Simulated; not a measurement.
# A self-consistent single point of LiLaO3 (Pm-3m, 5 atoms in the cell) with the unnamed code

Method of the run: PBEsol, PAW files made with PBE (plane waves; the unnamed code).

This input was run:

Unnamed-code input:
```yaml
crystal:
  lattice:
    - [3.822630, 0.000000, 0.000000]
    - [0.000000, 3.822630, 0.000000]
    - [0.000000, 0.000000, 3.822630]
  atoms:
    - { symbol: Li, position_ang: [1.911315, 1.911315, 1.911315] }
    - { symbol: La, position_ang: [0.000000, 0.000000, 0.000000] }
    - { symbol: O, position_ang: [1.911315, 1.911315, 0.000000] }
    - { symbol: O, position_ang: [0.000000, 1.911315, 1.911315] }
    - { symbol: O, position_ang: [1.911315, 0.000000, 1.911315] }
kpoints:
  mp_grid:
    grid: [6, 6, 6]
hamiltonian:
  xc: pbesol
  pseudopotentials:
    paw: { folder: ./paw }
    kind: paw
scf:
  occupations:
    method: fermi_dirac
    width: 0.0073 Ry
output:
  forces: true
  eigenvalues: true
  stress: true
```

Log, with long lists cut:

```
WARN basis.ecutwfc = 420 eV, the default
WARN dft: RAYON_NUM_THREADS=1 ignored (pool sized by the plan → 1); use --threads N
Pseudopotentials: kind: paw
Pseudopotential: Li, paw, valence charge 3
Pseudopotential: La, paw, valence charge 11
Pseudopotential: O, paw, valence charge 6
Crystal: 5 atoms, lattice volume = 55.858 Å³
Basis set: ecut = 420 eV, 1045 PW (Γ), exchange–correlation on 54×54×54 points (8 copies of the dense FFT grid, shifted against one another)
Bands: 21, of which v1, the nominal top of the filled ones, is band 16 counted from 1 (15 counted from 0)
Symmetry: 48 space group operations
Space group: Pm-3m (ITA 221), of the structure as read, at distance tolerance 3.8e-5 Å
k-points: 20 of 216
PAW frozen core: La, regenerated for the run's functional, and the local potential with it
PAW frozen core: O, regenerated for the run's functional, and the local potential with it
Initial density: superposition of atomic densities (chi_scale 0.1, normalization cell, long waves kept (reshape's long-wave potential 0.00 eV rms))
Initial wavefunctions: pseudopotential atomic-orbital guess
Eigensolver: davidson
Functional: x = pbesol(κ = 0.804, μ = 0.12345679012345678), c = pbesol(β = 0.046)
SCF iter   1: F=—  HF=-8049.802022 eV  |F-HF|=—  |Δ(HF+E_count)|=         —  Δρ=7.91e-2  dr2=3.55e0  ethr=3.10e-3  ⟨swp⟩=4.0  Hψ=1706  notcnv=0
all-band conjugate gradients solve this SCF's bands
preconditioner: auto → Kerker (q_TF=auto, 2.486 Å⁻¹)
SCF iter   2: F=—  HF=-8049.178598 eV  |F-HF|=—  |Δ(HF+E_count)|=   6.23e-1  Δρ=1.92e-2  dr2=2.34e-1  ethr=3.10e-3  ⟨swp⟩=2.4  Hψ=902  notcnv=0
SCF iter   3: F=—  HF=-8049.190029 eV  |F-HF|=—  |Δ(HF+E_count)|=   1.14e-2  Δρ=1.03e-2  dr2=6.73e-2  ethr=7.32e-4  ⟨swp⟩=2.4  Hψ=646  notcnv=0
SCF iter   4: F=—  HF=-8049.186724 eV  |F-HF|=—  |Δ(HF+E_count)|=   3.31e-3  Δρ=1.77e-3  dr2=1.32e-3  ethr=2.10e-4  ⟨swp⟩=2.4  Hψ=831  notcnv=0
SCF iter   5: F=—  HF=-8049.187520 eV  |F-HF|=—  |Δ(HF+E_count)|=   7.96e-4  Δρ=3.33e-4  dr2=6.07e-5  ethr=4.13e-6  ⟨swp⟩=2.0  Hψ=829  notcnv=0
SCF iter   6: F=—  HF=-8049.187418 eV  |F-HF|=—  |Δ(HF+E_count)|=   1.02e-4  Δρ=1.33e-4  dr2=9.95e-6  ethr=1.90e-7  ⟨swp⟩=3.0  Hψ=734  notcnv=0
SCF iter   7: F=—  HF=-8049.187418 eV  |F-HF|=—  |Δ(HF+E_count)|=   2.27e-7  Δρ=2.73e-5  dr2=9.09e-7  ethr=3.11e-8  ⟨swp⟩=2.4  Hψ=607  notcnv=0
SCF iter   8: F=-8049.187418 eV  HF=-8049.187418 eV  |F-HF|=4.05e-8  |Δ(HF+E_count)|=   2.13e-7  Δρ=8.81e-6  dr2=6.51e-8  ethr=3.13e-10  ⟨swp⟩=6.3  Hψ=2002  notcnv=0
SCF 1 converged in 8 iterations: F = -8049.187418 eV  dr2 = 6.51e-8
SCF converged after 8 iterations
Free energy (F): -8049.187418 eV
Harris-Foulkes:  -8049.187418 eV  (|F-HF|=4.05e-8)
Internal energy: -8048.996999 eV  (E = F + TS)
E sigma→0 (E₀):  -8049.092209 eV
Entropy (-TS):   -0.190419 eV (-38.084 meV/atom)
Fermi energy:    8.677072 eV
--- Per-component energies (eV) ---
  E_band       = -70.422146
  E_kinetic    = 698.682770
  E_local      = -1111.860183  (includes V_loc(G=0)·N_el)
  E_nonlocal   = 228.326795
  E_hartree    = 379.228498
  E_xc         = -361.606490
  E_vxc        = -426.733237  (∫ρ·V_xc dr)
  E_paw        = -5819.513241  (= ΣΔE_a)
  E_vpaw       = -217.293955  (= ΣTr[D̂ρ^β])
  E_aug_tail   = 0.002464  (compensation charges beyond the density's cutoff)
  E_ewald      = -2062.532512
  E_core_change = 0.274900  (= ΣΔE_core)
  E_smearing   = -0.190419  (= −TS)
  E_closure    = 0.000000  (closes the sum)
  Σ components = -8049.187418   (vs F -8049.187418, Δ=0.00e0)
--- Forces (eV/Å), atoms counted from 1 ---
  atom   1  Li     0.00000000    -0.00000000    -0.00000000
   [... zero for the other atoms too ...]
  max |Σ_I F_I| component: 2.83e-29 eV/Å
--- Stress (GPa, compression-positive) ---
       -7.759066      -0.000000       0.000000
       -0.000000      -7.759066       0.000000
        0.000000       0.000000      -7.759066
  P = ⅓ Tr σ = -7.7591 GPa (-77.591 kbar)
  The stress holds the Pulay correction. Without it, at fixed plane waves, as pw.x and ABINIT print it: P = -8.2058 GPa
--- Band table (eV; the first three rows and the last of 20) ---
  k-point 0: bands = ["-32.2627", "-21.5639", "-8.1151", "-6.7006", "-6.7006", "-5.0437", "-5.0437", "-5.0437", "5.7129", "5.7129", "5.7129", "7.5255", "7.5255", "7.5255", "9.0262", "9.0262", "9.0262", "12.4294", "12.4294", "13.3341", "13.5186"]
  k-point 1: bands = ["-32.2621", "-21.5452", "-8.2538", "-6.9823", "-6.6849", "-5.0079", "-5.0079", "-4.6609", "5.6508", "5.6508", "5.8518", "7.1854", "7.4058", "7.4058", "8.6808", "8.8806", "8.8806", "12.7314", "12.8465", "13.3086", "13.4798"]
  k-point 2: bands = ["-32.2611", "-21.5073", "-8.5770", "-7.2592", "-6.6533", "-4.9344", "-4.9344", "-4.1424", "5.4439", "5.4439", "6.2518", "6.6353", "7.3673", "7.3673", "7.9598", "8.5329", "8.5329", "12.9974", "13.2466", "13.2624", "13.4187"]
  k-point 19: bands = ["-32.2566", "-21.3609", "-7.3718", "-7.3718", "-7.3718", "-5.6080", "-5.6080", "-5.6080", "4.9574", "6.8142", "6.8142", "6.8142", "8.7814", "8.7814", "8.7814", "8.8675", "8.8675", "13.1826", "13.1826", "13.1826", "13.4611"]
```

The run converged in 8 iterations.

The starting cell comes from a database of computed structures (which also holds hypothetical and non-ambient phases and stackings), without a prior relaxation at this level. With a pressure of about -8 GPa the cell is away from its equilibrium volume at this level. The unnamed code's pressure includes its estimate of the finite-basis (Pulay) stress.
